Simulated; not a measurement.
```yaml
crystal:
  lattice:
    - [0.00000, 6.53366, 6.53366]
    - [6.53366, 0.00000, 6.53366]
    - [6.53366, 6.53366, 0.00000]
  atoms:
    - { symbol: Cd, position: [0.00804, 0.00804, 0.00804] }
    - { symbol: Cd, position: [0.00804, 0.00804, 0.47588] }
    - { symbol: Cd, position: [0.00804, 0.47588, 0.00804] }
    - { symbol: Cd, position: [0.00196, 0.49935, 0.49935] }
    - { symbol: Cd, position: [0.47588, 0.00804, 0.00804] }
    - { symbol: Cd, position: [0.49935, 0.00196, 0.49935] }
    - { symbol: Cd, position: [0.49935, 0.49935, 0.00196] }
    - { symbol: Cd, position: [0.49935, 0.49935, 0.49935] }
    - { symbol: S, position: [0.12500, 0.12500, 0.12500] }
    - { symbol: Te, position: [0.12332, 0.12332, 0.62668] }
    - { symbol: Te, position: [0.12332, 0.62668, 0.12332] }
    - { symbol: Te, position: [0.12332, 0.62668, 0.62668] }
    - { symbol: Te, position: [0.62668, 0.12332, 0.12332] }
    - { symbol: Te, position: [0.62668, 0.12332, 0.62668] }
    - { symbol: Te, position: [0.62668, 0.62668, 0.12332] }
    - { symbol: Te, position: [0.62500, 0.62500, 0.62500] }
```

The mixing enthalpy is taken against the end members in the zinc blende type (which need not be the stable form of CdS), relaxed in the same cell and mesh.

Method: PBE (plane waves to 420 eV, PAW). Spin–orbit coupling is left out; with elements this heavy it can move edges by tenths of an eV. Its k-point mesh 4×4×4, Fermi–Dirac width 0.01 eV.

Give the composition and order of this alloy cell, and its volume, bond lengths, mixing enthalpy and gap.

A 16-atom cell of Cd(Te,S) started in the zinc blende structure, site fractions Te 0.875, S 0.125, short-range order -0.14 among the nearest mixed sites of the first mixed sublattice (0 is random, a negative value favours unlike neighbours), space group F-43m at the end, an ordered arrangement that its symmetry holds.
```
Item                                                                                                    Value
----------------------------------------------------------  -------------------------------------------------
volume per atom                                                                                      34.86 Å³
Cd–Te bonds (within 1.22 times the sum of covalent radii)        2.858 Å on average, from 2.837 to 2.883 (28)
Cd–S bonds (within 1.22 times the sum of covalent radii)          2.647 Å on average, from 2.647 to 2.647 (4)
mixing enthalpy per site of the mixed sublattice                                                       36 meV
departure of the mean lattice parameter from Vegard's line  under 0.15 %, inside the noise of the relaxations
PBE gap over the mesh and listed points off it                                                        0.39 eV
```
